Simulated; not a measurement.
## Worked sum: formation energy of the neutral P_i in Si (diamond, Fd-3m)

This concerns the formation energy of the neutral P_i in Si (diamond, Fd-3m). Reaction: P (black phosphorus) + 64 Si (diamond) → cell A.

A: a supercell of 64 sites of Si (diamond, Fd-3m) with P off the lattice sites (6 Si at 2.37 Å); an odd number of electrons; spin state with PBE: no moments.

Setting: static, neutral cells (PAW) whose structures rest at the PBE+D3(BJ) level. The program runs with its default PAW set. Other levels take these structures. The lattices are those relaxed with PBE+D3(BJ), so at other levels the solids can be strained, which adds to the spread. Larger cells are relaxed from a start prepared with the learned potential CHGNet till forces fall under 0.03 eV/Å, which some starts already meet. Mesh and cell size may move defect energies by 0.1 eV or more.

Total energies of the cells in eV, at zero smearing width. They compare only within one column; the weights balance every element.

```json
[
 {"cell": "A: Si:P_i", "atoms": "65", "weight": "+1", "r2SCAN+D4": "-41663.46095", "RPBE": "-41644.38803"},
 {"cell": "P (black phosphorus)", "atoms": "4", "weight": "−1/4", "r2SCAN+D4": "-3037.10579", "RPBE": "-3035.41483"},
 {"cell": "Si (diamond)", "atoms": "64", "weight": "−1", "r2SCAN+D4": "-40907.72420", "RPBE": "-40888.98718"}
]
```

r2SCAN+D4: (-41663.46095) − 1/4 × (-3037.10579) − (-40907.72420) = 3.540 eV.

RPBE: (-41644.38803) − 1/4 × (-3035.41483) − (-40888.98718) = 3.453 eV.

What follows from the r2SCAN+D4 value: With the reservoirs of the reaction as written, and without entropy terms or charged states, the share of sites that hold the defect in equilibrium is exp(−3.54 eV/k_BT) = 1.4×10^-18 at 1000 K.
